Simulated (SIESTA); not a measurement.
# Worked example: self-consistent single point of P (Cm, 4 atoms in the cell) in SIESTA

Level of theory: GGA PBE, numerical atomic orbitals DZP, PseudoDojo PBE standard norm-conserving potentials (rewritten from UPF to PSML) run with SIESTA 5.4.2.

The input file:

```
# files in the folder: P.psml (PseudoDojo PBE standard)
SystemName  P
SystemLabel P

NumberOfAtoms                4
NumberOfSpecies              1
%block ChemicalSpeciesLabel
  1 15 P
%endblock ChemicalSpeciesLabel
LatticeConstant              1.0 Bohr
%block LatticeVectors
     3.111859253   -9.852654069   -0.000000000
     3.111859253    9.852654069    0.000000000
     0.000000000    0.000000000    8.235615424
%endblock LatticeVectors
AtomicCoordinatesFormat      ScaledCartesian
%block AtomicCoordinatesAndAtomicSpecies
     3.111859253    7.848624231    7.666312036  1
     3.111859253    2.004029838    3.454017109  1
     3.111859253   -2.004029838    4.781598315  1
     3.111859253   -7.848624231    0.663790603  1
%endblock AtomicCoordinatesAndAtomicSpecies

XC.functional                GGA
XC.authors                   PBE
PAO.BasisSize                DZP
PAO.EnergyShift              0.005 Ry
MeshCutoff                   400 Ry
%block kgrid.MonkhorstPack
    4   0   0  0.0
    0   4   0  0.0
    0   0   3  0.0
%endblock kgrid.MonkhorstPack
OccupationFunction           FD
ElectronicTemperature        0.05 eV

MaxSCFIterations             150
SCF.Mixer.Method             Pulay
SCF.Mixer.Weight             0.25
SCF.Mixer.History            6
SCF.DM.Tolerance             1.0E-05
Diag.ParallelOverK           true
WriteForces                  true
```

Output (repeated stretches shortened):

```
reinit: Reading from file input.fdf

reinit: System Name: P
reinit: System Label: P

coor:   Atomic-coordinates input format  =     Cartesian coordinates
coor:                                          (in units of alat)

siesta: Atomic coordinates (Bohr) and species
siesta:      3.11186   7.84862   7.66631  1        1
siesta:      3.11186   2.00403   3.45402  1        2
siesta:      3.11186  -2.00403   4.78160  1        3
siesta:      3.11186  -7.84862   0.66379  1        4

siesta: System type = bulk

initatomlists: Number of atoms, orbitals, and projectors:      4    52    72

siesta: ******************** Simulation parameters ****************************
redata: Spin configuration                          = none
redata: Time-Reversal Symmetry                      = T
redata: Number of Atomic Species                    =        1
redata: Mesh Cutoff                                 =   400.0000 Ry
redata: Net charge of the system                    =     0.0000 |e|
redata: Min. number of SCF Iter                     =        0
redata: Max. number of SCF Iter                     =      150
redata: SCF convergence failure will abort job
redata: SCF mix quantity                            = Hamiltonian
redata: Mix DM or H after convergence               =   F
redata: Recompute H after scf cycle                 =   F
redata: Mix DM in first SCF step                    =   T
redata: No kicks to SCF
redata: DM Mixing Weight for Kicks                  =     0.5000
redata: Require Harris convergence for SCF          =   F
redata: Harris energy tolerance for SCF             =     0.000100 eV
redata: Require DM convergence for SCF              =   T
redata: DM tolerance for SCF                        =     0.000010
redata: Require EDM convergence for SCF             =   F
redata: EDM tolerance for SCF                       =     0.001000 eV
redata: Require H convergence for SCF               =   T
redata: Hamiltonian tolerance for SCF               =     0.001000 eV
redata: Require (free) Energy convergence for SCF   =   F
redata: (free) Energy tolerance for SCF             =     0.000100 eV
redata: Using DFT-D3 dispersion                     =   F
redata: Using Saved Data (generic)                  =   F
redata: Method of Calculation                       = Diagonalization
redata: Electronic Temperature                      =   580.2259 K
redata: Number of TDED substeps                     =        3
redata: Dynamics option                             = Single-point calculation
redata: Save all siesta data in one NC              =   F
redata: ***********************************************************************

%block SCF.Mixers
  Pulay
%endblock SCF.Mixers

%block SCF.Mixer.Pulay
  # Mixing method
  method pulay
  variant stable

  # Mixing options
  weight 0.2500
  weight.linear 0.2500
  history 6
%endblock SCF.Mixer.Pulay

DM_history_depth set to one: no extrapolation allowed by default for geometry relaxation
Size of DM history Fstack: 1
Total number of electrons:    20.000000
Total ionic charge:    20.000000

* ProcessorY, Blocksize:    1  53

* Orbital distribution balance (max,min):    52    52

k-point displ. along   1 input, could be:     0.00    0.50
k-point displ. along   2 input, could be:     0.00    0.50
 Kpoints in:           32 . Kpoints trimmed:           28

siesta: k-grid: Number of k-points = 28
siesta: k-points from Monkhorst-Pack grid
siesta: k-cutoff (effective) =     6.537 Ang
siesta: k-point supercell and displacements
siesta: k-grid:     4     0     0      0.000
siesta: k-grid:     0     4     0      0.000
siesta: k-grid:     0     0     3      0.000

diag: Algorithm                                     = D&C
diag: Parallel over k                               =   F
diag: Use parallel 2D distribution                  =   F
diag: Parallel block-size                           = 53
diag: Parallel distribution                         =     1 x     1
diag: Used triangular part                          = Lower
diag: Absolute tolerance                            =  0.100E-15
diag: Orthogonalization factor                      =  0.100E-05
diag: Memory factor                                 =  1.0000

superc: Internal auxiliary supercell:     7 x     7 x     5  =     245
superc: Number of atoms, orbitals, and projectors:    980  12740  17640

                        Single-point calculation

superc: Internal auxiliary supercell:     7 x     7 x     5  =     245
superc: Number of atoms, orbitals, and projectors:    980  12740  17640

outcell: Unit cell vectors (Ang):
        1.646725   -5.213800   -0.000000
        1.646725    5.213800    0.000000
        0.000000    0.000000    4.358100

outcell: Cell vector modules (Ang)   :    5.467670    5.467670    4.358100
outcell: Cell angles (23,13,12) (deg):     90.0000     90.0000    144.9436
outcell: Cell volume (Ang**3)        :     74.8346
new_DM -- step:     1
Initializing Density Matrix...

Attempting to read DM from file... Failed...
DM filled with atomic data:

InitMesh: MESH = 64 x 64 x 90 = 368640
InitMesh: Mesh cutoff (required, used) =   400.000   416.441 Ry

stepf: Fermi-Dirac step function

        iscf     Eharris(eV)        E_KS(eV)     FreeEng(eV)     dDmax    Ef(eV) dHmax(eV)
   scf:    1     -747.353807     -752.783045     -752.784415  0.729391 -3.960318  0.391724
   scf:    2     -752.864301     -752.832719     -752.834227  0.009778 -3.939202  0.100183
   scf:    3     -752.841558     -752.838178     -752.839802  0.004543 -3.926051  0.052698
   scf:    4     -752.840387     -752.839387     -752.841071  0.005715 -3.906790  0.011811
   scf:    5     -752.839451     -752.839425     -752.841121  0.001447 -3.902123  0.001443
   scf:    6     -752.839427     -752.839426     -752.841121  0.000102 -3.901751  0.000480
   scf:    7     -752.839426     -752.839426     -752.841121  0.000025 -3.901667  0.000306
   scf:    8     -752.839426     -752.839426     -752.841121  0.000041 -3.901521  0.000045
   scf:    9     -752.839426     -752.839426     -752.841121  0.000004 -3.901512  0.000023

SCF Convergence by DM+H criterion
max |DM_out - DM_in|         :     0.0000044334
max |H_out - H_in|      (eV) :     0.0000228009
SCF cycle converged after 9 iterations

Using DM_out to compute the final energy and forces

siesta: E_KS(eV) =             -752.8394

siesta: E_KS - E_eggbox =      -752.8394

siesta: Atomic forces (eV/Ang):
     1    0.000000   -0.462009   -0.367039
     2   -0.000000    0.468571    0.383171
     3    0.000000   -0.465462    0.230554
     4   -0.000000    0.458858   -0.246648
   Tot    0.000000   -0.000042    0.000037
   Max    0.468571
   Res    0.323489    sqrt( Sum f_i^2 / 3N )
   Max    0.468571    constrained

Stress tensor Voigt[x,y,z,yz,xz,xy] (kbar):      -58.03      -55.29      -19.84       -5.97        0.00       -0.00
(Free)E + p*V (eV/cell)     -750.7679
Target enthalpy (eV/cell)     -752.8411

siesta: Program's energy decomposition (eV):
siesta: Ebs     =      -216.873171
siesta: Eions   =      1447.011294
siesta: Ena     =       524.471215
siesta: Ekin    =       274.258686
siesta: Enl     =       111.578100
siesta: Eso     =         0.000000
siesta: Edftu   =         0.000000
siesta: DEna    =         6.723258
siesta: DUscf   =         0.427355
siesta: DUext   =         0.000000
siesta: Ex      =      -198.709315
siesta: Ec      =       -24.577432
siesta: Exc     =      -223.286747
siesta: Eharris =      -752.839426
siesta: Etot    =      -752.839426
siesta: FreeEng =      -752.841121

siesta: Atomic forces (eV/Ang):
siesta:      1    0.000000   -0.462009   -0.367039
siesta:      2   -0.000000    0.468571    0.383171
siesta:      3    0.000000   -0.465462    0.230554
siesta:      4   -0.000000    0.458858   -0.246648
siesta: ----------------------------------------
siesta:    Tot    0.000000   -0.000042    0.000037

siesta: Stress tensor (static) (eV/Ang**3):
siesta:    -0.036220    0.000000    0.000000
siesta:    -0.000000   -0.034512   -0.003727
siesta:     0.000000   -0.003727   -0.012380

siesta: Cell volume =         74.834633 Ang**3

siesta: Pressure (static):
siesta:                Solid            Molecule  Units
siesta:           0.00030174          0.00045339  Ry/Bohr**3
siesta:           0.02770410          0.04162871  eV/Ang**3
siesta:          44.38686832         66.69654688  kBar
```

The run converged in 9 iterations.

The starting cell has typed, rounded lattice constants, without a prior relaxation at this level. Its lattice was rescaled by up to half a per cent. One atom was moved a little off its site on purpose. Values carry the incompleteness of an atom-centred basis. With a pressure of about 4 GPa the cell is away from its equilibrium volume at this level.

Cost on one core of a shared machine: roughly 60 s.
